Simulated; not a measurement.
Surface energy of the (331) surface of bcc Ta in its 1x1 cell, outermost plane spacing 0.38 Å in the ideal cut, worked from total energies, which count from the potentials' own zero.

The numbers are results of r2SCAN, at the PBE geometry (plane waves to 500 eV, PAW), not measurements.

Model: 28-atom slab, 10.3 Å thick at the start (thin: gaps and levels are the slab's own), 8x4x1 mesh, Fermi-Dirac 0.1 eV, dipole correction, single point; no symmetry held, on the structure that PBE left; no spin, no spin-orbit, no U.

```tsv
quantity	value
slab, Ta28	-278424.0882 eV
bulk cell, Ta, on the slab's in-plane mesh	-9944.3171 eV
area of one face	48.017 Å²
```

What surface energy follows, as the mean over the slab's two faces?

the slab holds N = 28 bulk cells, so E(slab) − N·E(bulk) = 16.791 eV. Divided by 2A = 96.03 Å² this is 174.8 meV/Å², and with 1 eV/Å² = 16.02 J/m², γ = 2.80 J/m².
